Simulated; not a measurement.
The starting structures come from a database of crystals and need not be the phases stable at ambient conditions.

Crystal: CuI (P6_3mc, wurtzite, not sure to be the ambient phase, 4 atoms a cell, 27.2 Å³ an atom); both levels run on this one cell.

Complex bands along the normal of (001) by the program (plane waves, PAW, no spin-orbit coupling). r2SCAN gives a gap of 1.73 eV and a slowest mid-gap decay of 0.143 1/Å.

### Question
What does PBE give on the same cell, and what does that do to the current through 2 nm?

### Answer
Gap 1.22 eV, κ = 0.111 1/Å. The mid-gap transmission through 2 nm changes by exp(2 × 20 × (0.143 − 0.111)) = a factor of 3.6 against r2SCAN.

The program is an electronic-structure code.
